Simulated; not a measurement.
Take PbSe in the rock salt structure (space group Fm-3m, No. 225) as the base.

```
CELL_PARAMETERS angstrom
      0.00000     3.02042     3.02042
      3.02042     0.00000     3.02042
      3.02042     3.02042     0.00000
ATOMIC_POSITIONS crystal
  Pb 0.00000 0.00000 0.00000
  Se 0.50000 0.50000 0.50000
```

Cartesian axes are those of the cell as printed.

All numbers come from LDA, PAW, 420 eV (scalar-relativistic without spin-orbit coupling).

Base values:

- Shortest interatomic distance = 3.020 Å
- Valley order = L along ⟨111⟩ 0.05 eV; a point along ⟨110⟩, about 0.6 Å⁻¹ from Γ 0.94 eV

Now apply this change: a pure shear with ε_xy = ε_yx = 0.0029; the atoms relax in the strained cell.

Question: How does this affect the shortest interatomic distance, valley order and energy relative to the base?

Answer: The shortest interatomic distance remains 3.020 Å; the valley order (the lowest conduction-band minima on the path, energy above the VBM, named in the base's zone) goes from L along ⟨111⟩ 0.05 eV; a point along ⟨110⟩, about 0.6 Å⁻¹ from Γ 0.94 eV to L along [1-11] 0.02 eV; L along [111] 0.05 eV; a point along [1-10], about 0.6 Å⁻¹ from Γ 0.90 eV; a point along [110], about 0.6 Å⁻¹ from Γ 0.95 eV; the energy is nearly the same.

With Pb present, leaving out spin-orbit coupling can change the band edges. No phonon test of stability was made. The final runs are not spin-polarised.
